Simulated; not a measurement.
Base system: PbF₂ in the fluorite structure (space group Fm-3m, No. 225; a = 5.899 Å). Axes: x, y, z lie along the cube axes.

Calculations: PBEsol, no spin-orbit coupling.

Modification: the cell is compressed by 3.00 % along z with no lateral relaxation; the atoms relax in the strained cell.

Question: Predict the stress tensor and what it implies for the stiffness.

Answer: Stress of the strained cell less that of the base (GPa, compression positive):
```
   1.94    0.00    0.00
   0.00    1.94    0.00
   0.00    0.00    3.54
```

Then −Δσ_ii/ε with ε = -0.0300 gives secant stiffness values (nonlinear terms included at this strain): C33 ≈ 118 GPa, C13 ≈ 65 GPa and C23 ≈ 65 GPa.

As a check, the harmonic strain energy −½ V₀ Δσ:ε is 5.7 meV/atom; the computed energy rise is 5.6 meV/atom.

No phonon test of stability was made.
